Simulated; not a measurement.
Sc on the 1x1 (100) surface of rock-salt TaC (cut with top plane C + Ta), one in a 2x1 cell, energies for each (20.0 Å²). Energies are against an atom of hcp Sc, without zero-point or thermal terms; each row is named by its start.

Host crystal: rock-salt TaC, a metal or without a clear band gap (PBE).

Calculation: PBE (plane waves to 420 eV, PAW).

Set-up: 17 atoms, 6.8 Å thick at the start under the adsorbate (thin: gaps and levels are the slab's own); mesh 5x10x1; 0.1 eV smearing; dipole correction on; 8 atoms held, the rest relaxed; each run with such symmetry as its start has; no spin, no spin-orbit, no U, no dispersion correction.

A negative adsorption energy means that the adsorbate is more stable on the surface than in its reference. Starts that drift may end in the same place. Heights count from the host atoms within 0.3 Å of the top one.

| starting site | E_ads (eV) | height (Å) | nearest host atom (Å) | bonded to | Δ work function (eV) | lateral drift (Å) |
|---|---|---|---|---|---|---|
| top C | 0.30 | 2.19 | C 2.15 | C + 4 Ta | -0.80 | 0.0 |
| top Ta | 2.12 | 2.69 | Ta 2.82 | Ta | -0.19 | 0.0 |
| hollow C-C-Ta-Ta | (withheld) | 2.04 | C 2.51 | 2 C + 2 Ta | -0.39 | 0.0 |
| bridge C-Ta (span 2.2 Å) | 0.30 | 2.19 | C 2.15 | C + 4 Ta | -0.80 | 1.1 |

### Question
Complete the blanks.

### Answer

- hollow C-C-Ta-Ta, E_ads (eV): 0.71
